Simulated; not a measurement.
We consider Ca₂ZnN₂ (I4/mmm, No. 139), described by PBE-D3(BJ) (plane waves, PAW).

Numerical settings: plane-wave cutoff 500 eV, 16×16×16 k mesh, Fermi–Dirac smearing 0.05 eV, scalar-relativistic PAW data made under PBE.

Computed at the level's own relaxed cell.

Task: Estimate the equilibrium volume per atom, lattice parameter a, c axis length and band gap that the calculation returns.

Result: 
equilibrium volume per atom: 15.70 Å³/atom
lattice parameter a: 3.546 Å
c axis length: 12.487 Å
band gap: 0.69 eV (on the SCF k mesh)

Measured, for comparison: band gap 1.6 eV (temperature not stated, no zero-point or thermal correction; as tabulated in Kumar and Gautam (2023), arXiv:2209.12458). Computed (rounded) less measured: band gap -0.91 eV.

The program is an electronic-structure code.
